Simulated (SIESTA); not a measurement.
Input and output of a self-consistent single point for Hf (Fm-3m, 1 atom in the cell) (SIESTA).

Computed with LDA PW92, numerical atomic orbitals DZP, PseudoDojo LDA standard norm-conserving potentials (rewritten from UPF to PSML) run with SIESTA.

The change in words: lattice scaled by 0.98. Reference geometry:
```
CELL_PARAMETERS angstrom
      0.00000     2.22000     2.22000
      2.22000     0.00000     2.22000
      2.22000     2.22000     0.00000
ATOMIC_POSITIONS crystal
  Hf 0.00000 0.00000 0.00000
```

Reference input (self-consistent single point, DFT, LDA PW92, numerical atomic orbitals DZP, PseudoDojo LDA standard norm-conserving potentials (rewritten from UPF to PSML)): XC.functional = LDA; XC.authors = PW92; potentials = PseudoDojo LDA standard; PAO.BasisSize = DZP; PAO.EnergyShift = 0.01 Ry; MeshCutoff = 350 Ry; kgrid.MonkhorstPack = 13 13 13; OccupationFunction = FD; ElectronicTemperature = 0.05 eV; MaxSCFIterations = 150; SCF.Mixer.Method = Pulay; SCF.Mixer.Weight = 0.1. This run's input differs from it in these lines:

```diff
@@ -11,5 +11,5 @@
 %block LatticeVectors
-     0.000000000    4.195191997    4.195191997
-     4.195191997    0.000000000    4.195191997
-     4.195191997    4.195191997    0.000000000
+     0.000000000    4.111288157    4.111288157
+     4.111288157    0.000000000    4.111288157
+     4.111288157    4.111288157    0.000000000
 %endblock LatticeVectors
```

Output, abridged:

```
        iscf     Eharris(eV)        E_KS(eV)     FreeEng(eV)     dDmax    Ef(eV) dHmax(eV)
   scf:    1    -1531.891246    -1534.969618    -1534.979976  1.367250 -3.332732  3.927950
   scf:    2    -1535.118031    -1535.044702    -1535.055054  0.028029 -3.400274  3.367379
   scf:    3    -1535.392024    -1535.250654    -1535.262771  0.157497 -3.809246  0.013413
   scf:    4    -1535.250809    -1535.250736    -1535.262794  0.001527 -3.806517  0.022911
   scf:    5    -1535.250851    -1535.250794    -1535.262803  0.001180 -3.813228  0.001954
   scf:    6    -1535.250793    -1535.250793    -1535.262803  0.000035 -3.813715  0.001381
   scf:    7    -1535.250787    -1535.250790    -1535.262803  0.000078 -3.814105  0.000005
SCF Convergence by DM+H criterion
max |DM_out - DM_in|         :     0.0000776185
max |H_out - H_in|      (eV) :     0.0000050823
SCF cycle converged after 7 iterations

Using DM_out to compute the final energy and forces

siesta: E_KS(eV) =            -1535.2508

siesta: E_KS - E_eggbox =     -1535.2508

siesta: Atomic forces (eV/Ang):
     1   -0.000000    0.000000   -0.000000
   Tot   -0.000000    0.000000   -0.000000
   Max    0.000000
   Res    0.000000    sqrt( Sum f_i^2 / 3N )
   Max    0.000000    constrained

Stress tensor Voigt[x,y,z,yz,xz,xy] (kbar):       24.50       24.50       24.50        0.00        0.00        0.00
(Free)E + p*V (eV/cell)    -1535.5778
Target enthalpy (eV/cell)    -1535.2628

siesta: Program's energy decomposition (eV):
siesta: FreeEng =     -1535.262803

siesta: Stress tensor (static) (eV/Ang**3):
   [... lines left out ...]
siesta: Cell volume =         20.595254 Ang**3
siesta:         -24.50461026        -24.50461026  kBar
   [... lines left out ...]
               5dz2    5dxz    5dx2-y2
   1 12.000   1.860   0.812  -0.092   1.921   1.921   1.921   0.246   0.246
              0.246   0.697   0.697   0.533   0.697   0.533  -0.057  -0.057

             -0.034  -0.057  -0.034

mulliken: Qtot =       12.000

Mulliken Atomic Populations:
Atom #   charge [q] valence [e]  Species
     1     0.000000   12.000000  Hf
 Total     0.000000
```

The run converged in 7 iterations. Against the reference run the free energy goes down by 50.3 meV/atom and the pressure goes from -9.59 to -2.45 GPa.

The starting cell comes from a database of published, mostly measured structures (it also holds non-ambient and calculated ones), without a prior relaxation at this level. For this run, on top of that: lattice scaled by 0.98. Values carry the incompleteness of an atom-centred basis.

Cost on one core of a shared machine: roughly 40 s.
